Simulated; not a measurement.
Start of a relaxation of (Si)8/(GaP)4 zinc blende (110) superlattice on Si:

```xyz
24
Lattice="3.8690 0.0000 0.0000 0.0000 5.4673 0.0000 0.0000 0.0000 23.3104" Properties=species:S:1:pos:R:3 pbc="T T T"
Si     0.0000     0.0000     0.0000
Si     1.9345     1.3668     0.0000
Si     1.9345     2.7337     1.9345
Si     0.0000     4.1005     1.9345
Si     0.0000     0.0000     3.8690
Si     1.9345     1.3668     3.8690
Si     1.9345     2.7337     5.8036
Si     0.0000     4.1005     5.8036
Si     0.0000     0.0000     7.7381
Si     1.9345     1.3668     7.7381
Si     1.9345     2.7337     9.6726
Si     0.0000     4.1005     9.6726
Si     0.0000     0.0000    11.6071
Si     1.9345     1.3668    11.6071
Si     1.9345     2.7337    13.5417
Si     0.0000     4.1005    13.5417
Ga     0.0000     0.0000    15.4882
P      1.9345     1.3668    15.4882
Ga     1.9345     2.7337    17.4468
P      0.0000     4.1005    17.4468
Ga     0.0000     0.0000    19.4053
P      1.9345     1.3668    19.4053
Ga     1.9345     2.7337    21.3639
P      0.0000     4.1005    21.3639
```

All values below come from PBE (plane waves to 420 eV, PAW). Spin–orbit coupling is left out. Its k-point mesh 6×5×1, Fermi–Dirac width 0.01 eV.

Held fixed: cell quantities a, b, angles; free forces relaxed under 0.02 eV/Å.

### Question
What does it relax into, and how much energy is released?

### Answer
The energy falls by 0.152 eV, and the end has space group Pmn2_1, which the start had and the run cannot lower.

```xyz
24
Lattice="3.8690 0.0000 0.0000 0.0000 5.4673 0.0000 0.0000 0.0000 23.2973" Properties=species:S:1:pos:R:3 pbc="T T T"
Si     0.0000    -0.0306     0.0021
Si     1.9345     1.3264    -0.0002
Si     1.9345     2.6577     1.9474
Si     0.0000     4.0228     1.9124
Si     0.0000    -0.0697     3.8502
Si     1.9345     1.2966     3.8787
Si     1.9345     2.6632     5.8110
Si     0.0000     4.0301     5.7879
Si     0.0000    -0.0705     7.7230
Si     1.9345     1.2964     7.7461
Si     1.9345     2.6639     9.6838
Si     0.0000     4.0303     9.6553
Si     0.0000    -0.0759    11.5866
Si     1.9345     1.2891    11.6216
Si     1.9345     2.7031    13.5319
Si     0.0000     4.0601    13.5342
Ga     0.0000     0.0729    15.4513
P      1.9345     1.4843    15.4729
Ga     1.9345     2.8886    17.4178
P      0.0000     4.2607    17.4626
Ga     0.0000     0.1549    19.4135
P      1.9345     1.5271    19.3687
Ga     1.9345     2.8066    21.3800
P      0.0000     4.2179    21.3584
```
